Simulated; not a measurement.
Zinc-blende BaTe (model structure): properties by level of theory

```tsv
level (code)	equilibrium lattice constant a (Å)	enthalpy of formation (eV/atom)
PBE	7.826	-1.549
PBEsol	7.706	-1.459
r²SCAN	7.820	-1.792
HSE06	7.814	-1.761
```

Caveats: hybrids on metals are sensitive to the k mesh and can open a false gap (HSE06). The program's density-functional and Hartree–Fock values are scalar-relativistic unless marked +SOC, with PAW data made under PBE.

Static lattice: no zero-point or thermal effects.

A model structure was made by putting elements into a prototype or built by hand; it is no filed structure, need not be a known phase, and can be a saddle point held by its symmetry.

The program is a quantum-chemistry and plane-wave code.
